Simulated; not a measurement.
A computed series for PbTe: element substitutions

Start from PbTe in the rock salt structure (space group Fm-3m, No. 225; a = 6.5353 Å).

Each row replaces one element on all its sites; cell and atoms are relaxed.

Calculations: plane-wave PAW DFT at the r2SCAN level (unnamed code 500 eV), spin-orbit coupling left out, earlier PAW set. PbTe and PbSe were run on Γ-centred 9 × 9 × 9 k-meshes, which miss the L point, where their band edges lie; gaps read on such a mesh come out too wide.

```json
[
 {"case": "base", "band gap": "1.10 eV", "volume per atom": "34.89 Å³"},
 {"case": "Te → Cd", "band gap": "zero", "volume per atom": "…"},
 {"case": "Te → Ru", "band gap": "zero", "volume per atom": "…"},
 {"case": "Te → Se", "band gap": "0.67 eV", "volume per atom": "29.47 Å³"}
]
```

**Question.** Some entries are withheld; estimate them.

**Answer.** 
- Te → Cd, volume per atom: 28.86 Å³
- Te → Ru, volume per atom: 20.32 Å³

With Pb and Te present, leaving out spin-orbit coupling can change the band edges. Whether these cells are dynamically stable was not tested. As relaxed here, CdPb and RuPb are hypothetical phases, not in the database extracts checked. The final runs are not spin-polarised.
